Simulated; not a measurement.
Consider a (001) superlattice of 3 layers of MgO and 5 of TiC (both in the rock salt type), in-plane lattice that of MgO; the cell holds Mg3O3Ti5C5.

All values below come from PBE (plane waves to 420 eV, PAW). No spin–orbit coupling; the runs are not spin-polarised. Its k-point mesh 12×12×2, Fermi–Dirac width 0.05 eV.

**Question.** Predict its period.

**Answer.** 
| Property | Result |
|---|---|
| period | 17.57 Å |
| in-plane lattice vector | 3.008 Å |
| strain of bulk TiC held on this lattice, in plane and along the normal | -1.83 %, then +0.88 % |
